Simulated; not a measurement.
CdTe under a change: biaxial strain −0.37 %, plane normal [111], relaxed out of plane

Start from CdTe in the zinc blende structure (space group F-43m, No. 216; a = 6.618 Å). Axes: x, y, z lie along the cube axes.

One thing is altered: compressive biaxial strain of 0.37 % in the plane normal to [111], as in epitaxy on a mismatched substrate; the out-of-plane cell vector and the atoms relax.

Calculations: Kohn–Sham DFT with the PBE functional, run with PAW and 420 eV plane waves, no SOC. k-mesh 9×9×9 (Γ-centred); smearing 0.05 eV (Fermi–Dirac).

- Volume per atom = 36.07 Å³ (base 36.23 Å³)
- Energy relative to the base (free energy F) = +0.2 meV/atom
- Pressure (mean of the normal stresses, compression positive) = 0.17 GPa (base 0.00 GPa)
- Band gap = 0.59 eV (base 0.59 eV)
- Gap character = direct at Γ (base direct at Γ)
- Electron mass = 0.054 mₑ (at Γ) (base 0.053 mₑ (at Γ))
- Valence-band top at Γ (three highest levels, from the VBM) = 0.00, 0.00, -0.03 eV (base 0.00, 0.00, 0.00 eV)
- Valley order (the lowest conduction-band minima on the path, energy above the VBM, named in the base's zone) = Γ 0.59 eV; L along [1-11] 1.74 eV; L along [111] 1.80 eV (base Γ 0.59 eV; L along ⟨111⟩ 1.76 eV)
- Out-of-plane strain = +0.29 %

Final structure (turned so that z lies along the plane normal):

```yaml
crystal:
  lattice:
    - [4.66235, 0.00000, 0.00000]
    - [2.33118, 4.03772, 0.00000]
    - [2.33118, -1.34591, 3.83186]
  atoms:
    - { symbol: Te, position: [0.49918, 0.75041, 0.25122] }
    - { symbol: Cd, position: [0.00082, 0.99959, 0.99878] }
```

With Te present, leaving out spin-orbit coupling can change the band edges. Effective masses come from finite differences of ±0.01 Å⁻¹. Whether these cells are dynamically stable was not tested. k-point labels follow each cell's own Brillouin zone.
